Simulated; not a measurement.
## How far PBE and PBEsol part for ZnSnO3, Sn → Os

Consider ZnSnO3 (space group R3c, No. 161; a = 5.342 Å, c = 14.209 Å (hexagonal axes)).

(Cell as relaxed with PBE.)

Levels (PAW): PBE (420 eV, spin-orbit coupling left out); PBEsol (420 eV, no spin-orbit coupling).

Each level relaxes its own structure.

```
base                      PBE    PBEsol
-------------------  --------  --------
volume per atom      11.70 Å³  11.27 Å³
lattice parameter a   5.342 Å   5.278 Å
band gap              1.10 eV   1.25 eV
```

Modification: full substitution Sn → Os; the structure is relaxed again.

```csv
quantity,PBE,PBEsol
shortest interatomic distance,1.942 Å,[?]
space group,R-3c (No. 167),[?]
band gap,zero,[?]
```

### Question
What does PBEsol give?

### Answer

- shortest interatomic distance, PBEsol: 1.923 Å
- space group, PBEsol: R-3c (No. 167)
- band gap, PBEsol: zero

PBE's shortest interatomic distance lies 0.019 Å above PBEsol's (1.0 %); the two agree on the space group and band gap. Neither level is exact; PBEsol is the comparison here, not a measurement.

With Os present, leaving out spin-orbit coupling can change the band edges. Whether these cells are dynamically stable was not tested. As relaxed here, ZnOsO3 is a hypothetical phase, not in the database extracts checked. No Hubbard U is applied, and correlation can decide whether such a compound is a metal. The final runs are not spin-polarised.
